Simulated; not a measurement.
Worked sum: surface energy of the MoP(0001) slab, the mean of its two faces

Subject: the surface energy of the MoP(0001) slab, the mean of its two faces. Reaction: 7 MoP (P-6m2) → cell A.

A: a slab of MoP (P-6m2) cut along (0001), 14 atoms, hexagonal cell of 3.24 Å (9.1 Å²), symmetry P3m1 within 0.02 Å, 20.7 Å thick under 16 Å of vacuum, in-plane vectors held at the crystal's; planes from bottom to top: (P | Mo) × 7, its two faces unlike (dipole correction applied); all atoms within 0.5 Å of the crystal's sites, in a cell too small to show a reconstruction; the host is a cell from a database of computed structures that this text hasn't matched to a measured one; spin state with PBE: no moments.

The program with PAW potentials; structures come from PBE relaxations, nuclei static, no net charge. The program runs with its default PAW set. Other levels take these structures. The lattices are those relaxed with PBE, so at other levels the solids can be strained, which adds to the spread. A dispersion term (D3(BJ), or D4 for r2SCAN) was computed beside these levels and is taken off wherever the name lacks it.

Total energies of the cells in eV, at zero smearing width. They compare only within one column; the weights balance every element.

```json
[
 {"cell": "A: MoP(0001) slab", "atoms": "14", "weight": "+1", "PBE": "-39988.33428", "RPBE": "-40059.79028"},
 {"cell": "MoP (P-6m2)", "atoms": "2", "weight": "−7", "PBE": "-5713.07014", "RPBE": "-5723.24160"}
]
```

PBE: (-39988.33428) − 7 × (-5713.07014) = 3.1567 eV; dividing by 2 × 9.100 Å² and converting at 16.022 J/m² per eV/Å² gives 2.78 J/m².

RPBE: (-40059.79028) − 7 × (-5723.24160) = 2.9010 eV; dividing by 2 × 9.100 Å² and converting at 16.022 J/m² per eV/Å² gives 2.55 J/m².
